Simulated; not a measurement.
Fault energy of cubic AlN on sliding a {111} glide plane along <110>

Cell of 6 layers at fixed height, atoms free along the normal alone. Materials are held in the type named, stable or not.

The numbers are results of PBE (plane waves to 420 eV, PAW), not measurements. Scalar-relativistic, without spin–orbit coupling; PBE gaps are too small against experiment.

```csv
slide (a/2<110>),γ (mJ/m²)
0.1,1161
0.2,3919
0.3,[?]
0.4,7965
```

**Question.** Complete the blanks.

**Answer.** 
- 0.3, γ (mJ/m²): 6461
